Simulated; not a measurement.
**Ce: Ba on a Ce site**

The parent structure is a 12-atom supercell of Ce in the fcc (Cu type) structure (space group Fm-3m, No. 225; a = 4.664 Å) at its relaxed geometry.

It is then changed as follows: one Ce atom is replaced by Ba, atoms relaxed at fixed cell, starting from a slightly rattled geometry.

Method: DFT with r2SCAN, PAW potentials and a 500 eV plane-wave cutoff, no SOC. Γ-centred 6×4×6 mesh, Fermi–Dirac width 0.05 eV.

```tsv
quantity	base	changed	shift
pressure	0.0 GPa	1.4 GPa	+1.4 GPa
largest displacement of a host atom from its site in the perfect cell	–	0.06 Å	–
mean distance from the defect site to its nearest host atoms	3.30 Å	3.32 Å	+0.02 Å
```

The magnetic state is the one reached from the starting moments; the real material's order can differ, and small cells can't hold many antiferromagnetic ones. Open 4f shells without U are poorly described, and the f state was not checked. The cell is small, so the values are those of an ordered compound at a high defect concentration; dilute-limit values will differ. Seeded moments were not kept for Ba on a Ce site and the base. Spin-polarised in the final run: Ba on a Ce site; the other runs are not. The defect cell is spin-polarised and ends with 0.0 μB.
